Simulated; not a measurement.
# CaMnO3 (Pm-3m, No. 221; start mp-1017467)

Method: PBEsol (plane waves, PAW).

Settings: plane-wave cutoff 520 eV, 16×16×16 k mesh, Fermi–Dirac smearing 0.05 eV, spin-polarised start, scalar-relativistic PAW data made under PBE.

Cell (relaxed with PBEsol):

```cif
data_CaMnO3
_chemical_formula_sum 'Ca1 Mn1 O3'
_space_group_name_H-M_alt 'Pm-3m'
_space_group_IT_number 221
_space_group_name_Hall '-P 4 2 3'
_cell_length_a 3.71856
_cell_length_b 3.71856
_cell_length_c 3.71856
_cell_angle_alpha 90.000
_cell_angle_beta 90.000
_cell_angle_gamma 90.000
loop_
_atom_site_label
_atom_site_type_symbol
_atom_site_symmetry_multiplicity
_atom_site_Wyckoff_symbol
_atom_site_fract_x
_atom_site_fract_y
_atom_site_fract_z
_atom_site_occupancy
Ca1 Ca 1 b 0.50000 0.50000 0.50000 1
Mn1 Mn 1 a 0.00000 0.00000 0.00000 1
O1 O 3 d 0.00000 0.00000 0.50000 1
```

```json
{
  "magnetic moment (largest site, within a sphere)": "2.28 μB"
}
```

Note: the run is ferromagnetic (one Mn per cell) and metallic, in the ideal cubic perovskite cell. This order was assumed, not searched for or taken from measurement; real CaMnO3 is orthorhombic and a G-type antiferromagnet at low temperature. Functionals without U or exact exchange can leave correlated insulators metallic, so the missing gap need not be real.

Moments are spin moments.

A start named mp-… is a Materials Project structure, which can be a computed phase never made.
